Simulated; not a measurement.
# GaP, response to strain

Start from GaP in the zinc blende structure (space group F-43m, No. 216).

```xyz
2
Lattice="0.0000 2.7530 2.7530 2.7530 0.0000 2.7530 2.7530 2.7530 0.0000" Properties=species:S:1:pos:R:3 pbc="T T T"
Ga     0.0000     0.0000     0.0000
P      1.3765     1.3765     1.3765
```

Strains are applied to the cell and any free atomic positions relax.

The values are results of PBE (PAW; 420 eV plane waves; without spin-orbit coupling), not measurements.

Notes on the quantities. energy relative to the base: free energy F; hole mass: degenerate bands, along [100].

```csv
variant,gap character,energy relative to the base,hole mass,electron mass,band gap
base,direct at Γ,0 meV/atom,"0.098, 0.40, 0.40 mₑ (at Γ)",0.10 mₑ (at Γ),1.58 eV
isotropic strain −3.00 %,"indirect, Γ → Γ–X (87 % along)",+45 meV/atom,"0.13, 0.35, 0.35 mₑ (at Γ)","1.2 mₑ along k, 0.22 mₑ across (off the special points)",1.48 eV
isotropic strain −2.50 %,"indirect, Γ → Γ–X (87 % along)",+31 meV/atom,"0.13, 0.36, 0.36 mₑ (at Γ)","1.2 mₑ along k, 0.23 mₑ across (off the special points)",1.51 eV
isotropic strain −2.00 %,"indirect, Γ → Γ–X (87 % along)",+19 meV/atom,"0.12, 0.37, 0.37 mₑ (at Γ)","1.1 mₑ along k, 0.23 mₑ across (off the special points)",1.54 eV
isotropic strain −1.50 %,"indirect, Γ → Γ–X (87 % along)",+11 meV/atom,"0.12, 0.37, 0.37 mₑ (at Γ)","1.1 mₑ along k, 0.23 mₑ across (off the special points)",1.57 eV
isotropic strain −1.00 %,"indirect, Γ → Γ–X (87 % along)",+4.7 meV/atom,"0.11, 0.34, 0.34 mₑ (at Γ)","1.1 mₑ along k, 0.23 mₑ across (off the special points)",1.59 eV
isotropic strain +1.00 %,direct at Γ,+4.3 meV/atom,"0.085, 0.41, 0.41 mₑ (at Γ)",0.088 mₑ (at Γ),1.34 eV
isotropic strain +1.50 %,direct at Γ,[?],"0.079, 0.42, 0.42 mₑ (at Γ)",0.081 mₑ (at Γ),1.22 eV
isotropic strain +2.00 %,direct at Γ,+17 meV/atom,"0.073, 0.43, 0.43 mₑ (at Γ)",[?],1.10 eV
isotropic strain +3.00 %,direct at Γ,[?],"0.060, 0.44, 0.44 mₑ (at Γ)",0.061 mₑ (at Γ),0.87 eV
```

Complete the table.


- isotropic strain +1.50 %, energy relative to the base: +9.6 meV/atom
- isotropic strain +2.00 %, electron mass: 0.074 mₑ (at Γ)
- isotropic strain +3.00 %, energy relative to the base: +36 meV/atom

Masses are band curvatures over ±0.01 Å⁻¹ around the edge. The dip of the heavier hole masses to 0.34 mₑ at −1.00 % breaks the smooth trend of its neighbours and is a numerical artefact, not an effect of strain. Along k means along the line from Γ to the band edge. Stability against distortions was not tested. The real GaP has an indirect gap at ambient pressure; PBE puts the Γ valley lowest at its own relaxed lattice constant, which is slightly too large, and gives an indirect gap once the cell is compressed by 1 %.
